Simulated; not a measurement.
Input and output of a self-consistent single point for Mg₂MnAs₂ (P3m1, 5 atoms in the cell) (unnamed code).

Method of the run: LDA (PW92), harder PAW files (source: dft) made with PBE (plane waves; the unnamed code).

```
CELL_PARAMETERS angstrom
      4.23100     0.00000     0.00000
     -2.11550     3.66415     0.00000
      0.00000     0.00000     6.72959
ATOMIC_POSITIONS crystal
  Mg 0.00000 0.00000 0.99895
  Mg 0.66667 0.33333 0.36546
  Mn 0.33333 0.66667 0.63545
  As 0.66667 0.33333 0.76599
  As 0.33333 0.66667 0.23415
```
Moments meant for the start (each program seeds them in its own way; μB, in the order of the atoms Mg Mg Mn As As): 0.0 0.0 4.0 0.0 0.0.

Reference input (self-consistent single point, DFT, PBEsol, plane waves, harder PAW files (source: dft) made with PBE): basis.ecutwfc = 52.9 Ry; kpoints.mp_grid.grid = 7 7 4; hamiltonian.xc = pbesol; hamiltonian.pseudopotentials = {kind: paw, source: dft}; magnetization.spin_polarized = true; scf.occupations.method = gaussian; scf.occupations.width = 0.0073 Ry. This run's input differs from it in these lines:

Unnamed-code input:
```diff
@@ -17,3 +17,3 @@
 hamiltonian:
-  xc: pbesol
+  xc: lda
   pseudopotentials: { kind: paw, source: dft }
```

Output, abridged:

```
SCF iter   1: F=—  HF=-17193.302870 eV  |F-HF|=—  |Δ(HF+E_count)|=         —  Δρ=3.13e-2 (↑3.13e-2 ↓2.24e-2)  dr2=3.39e0  dr2_m=7.01e-2  M=4.350 μB ∫|m|=4.361 μB  β_m=0.30  ethr=3.10e-3  ⟨swp⟩=7.0  Hψ=9120  notcnv=0  defer=1
Mixer restart at iter 1: flushing history
all-band conjugate gradients solve this SCF's bands
preconditioner: auto → Kerker (q_TF=auto, 2.521 Å⁻¹)
   [... lines left out ...]
SCF iter  11: F=—  HF=-17193.088190 eV  |F-HF|=—  |Δ(HF+E_count)|=   6.37e-7  Δρ=1.03e-5 (↑1.03e-5 ↓6.46e-6)  dr2=5.25e-7  dr2_m=1.49e-8  M=4.635 μB ∫|m|=4.648 μB  β_m=0.78  ethr=4.30e-9  ⟨swp⟩=2.0  Hψ=3506  notcnv=0  defer=175
SCF iter  12: F=-17193.088190 eV  HF=-17193.088190 eV  |F-HF|=2.20e-8  |Δ(HF+E_count)|=   2.57e-7  Δρ=3.86e-6 (↑3.86e-6 ↓3.54e-6)  dr2=7.59e-8  dr2_m=2.41e-9  M=4.635 μB ∫|m|=4.648 μB  ethr=1.54e-10  ⟨swp⟩=9.3  Hψ=10897  notcnv=0
SCF 1 converged in 12 iterations: F = -17193.088190 eV  dr2 = 7.59e-8
Magnetization: 4.6346 μB (34.8173 up, 30.1827 down)
Absolute magnetization: 4.6417 μB (∫|ρ↑−ρ↓|, with the PAW one-centre terms)
Spin contamination: 0.0652 ħ² per cell (⟨S²⟩ above its minimum at these occupations)
Per-site moments (μB) at R_I (Å): [(0.032483616928772684, 1.1973079587899305), (0.008566170353100441, 1.071545978367354), (3.902554026622823, 1.0708207502968545), (0.05900634584398054, 1.0708207502968545), (0.04640746364720475, 1.071545978367354)]
Free energy (F): -17193.088190 eV
Internal energy: -17193.074668 eV  (E = F + TS)
E sigma→0 (E₀):  -17193.081429 eV
Entropy (-TS):   -0.013522 eV (-2.704 meV/atom)
Fermi energy:    8.586271 eV
--- Forces (eV/Å), atoms counted from 1 ---
  atom   1  Mg     0.00000000    -0.00000000    -0.02647688
   [... lines left out ...]
  atom   5  As    -0.00000000    -0.00000000     0.19833150
--- Stress (GPa, compression-positive) ---
       -5.164163       0.000000       0.000000
        0.000000      -5.164163      -0.000000
        0.000000      -0.000000      -4.494424
  P = ⅓ Tr σ = -4.9409 GPa (-49.409 kbar)
  The stress holds the Pulay correction. Without it, at fixed plane waves, as pw.x and ABINIT print it: P = -4.9574 GPa
```

The run converged in 12 iterations. Against the reference run the pressure goes from -2.59 to -4.94 GPa, the largest force goes from 0.119 to 0.273 eV/Å and the size of the net moment hardly changes (0.94 to 0.93 μB/atom).

The starting cell comes from a database of computed structures (which also holds hypothetical and non-ambient phases and stackings), without a prior relaxation at this level. With one magnetic atom in the cell only a parallel order is possible. With a pressure of about -5 GPa the cell is away from its equilibrium volume at this level. The unnamed code's pressure includes its estimate of the finite-basis (Pulay) stress. The cutoff lies below the one recommended for these files.

Cost on one core of a shared machine: roughly 50 s.
